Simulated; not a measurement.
## CsSnI3, response to strain

Take CsSnI₃ in the cubic perovskite structure (space group Pm-3m, No. 221; a = 6.031 Å) as the base. Axes: x, y, z lie along the cube axes.

Strains are applied to the cell and any free atomic positions relax.

Calculations: LDA/PAW, no SOC.

Notes on the quantities. energy relative to the base: free energy F.

| case | energy relative to the base | volume per atom |
|---|---|---|
| base | 0 meV/atom | 43.86 Å³ |
| tensor shear ε_xy = +0.33 % | 0.0 meV/atom | 43.86 Å³ |
| tensor shear ε_xy = +0.67 % | +0.1 meV/atom | 43.86 Å³ |
| tensor shear ε_xy = +2.00 % | … | 43.84 Å³ |
| tensor shear ε_xy = +1.33 % | … | 43.85 Å³ |
| tensor shear ε_xy = +1.00 % | +0.2 meV/atom | 43.86 Å³ |
| tensor shear ε_xy = +1.67 % | … | 43.85 Å³ |

Q: Some entries are withheld; estimate them.

A: 
- tensor shear ε_xy = +2.00 %, energy relative to the base: +1.0 meV/atom
- tensor shear ε_xy = +1.33 %, energy relative to the base: +0.4 meV/atom
- tensor shear ε_xy = +1.67 %, energy relative to the base: +0.7 meV/atom

Stability against distortions was not tested. All final runs are without spin polarisation. Many cubic perovskites are stable only at high temperature; tilts and polar distortions were not tested.
